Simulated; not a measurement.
**Reaction energy: levels of theory**

We look at the reaction energy. Reaction: Ni (fcc) + 1/2 O2 (gas) → NiO (distorted rock salt). Negative: the products are lower in energy.

NiO (distorted rock salt, R-3m), 64 atoms in the cell, the relaxed perfect crystal repeated, atoms not moved again; spin state with PBE: moments up on 16 and down on 16 atoms, net moment 0.0 μB a cell. Conventional cell: a = b = 2.9715 Å, c = 7.2311 Å, α = β = 90.00°, γ = 120.00°.

Ni (fcc, Fm-3m), 1 atom in the cell; spin state with PBE: net moment 0.6 μB a cell.

Setting: static, neutral cells (PAW) whose structures rest at the PBE level. The program runs with its PAW set soft_1. Other levels take these structures. The lattices are those relaxed with PBE, so at other levels the solids can be strained, which adds to the spread. A dispersion term (D3(BJ), or D4 for r2SCAN) was computed beside these levels and is taken off wherever the name lacks it. Space groups of crystals are read within 0.01 Å. The d electrons get no Hubbard U. No search over spin orders was made beyond those shown.

```
Level       value (eV)
----------  ----------
PBE              -1.24
PBE+D3(BJ)         [?]
RPBE             -1.03
```

Question: Complete the blanks.

Answer: 
- PBE+D3(BJ), value (eV): -1.30

The levels shown span 0.27 eV, from PBE+D3(BJ) (-1.30) to RPBE (-1.03).
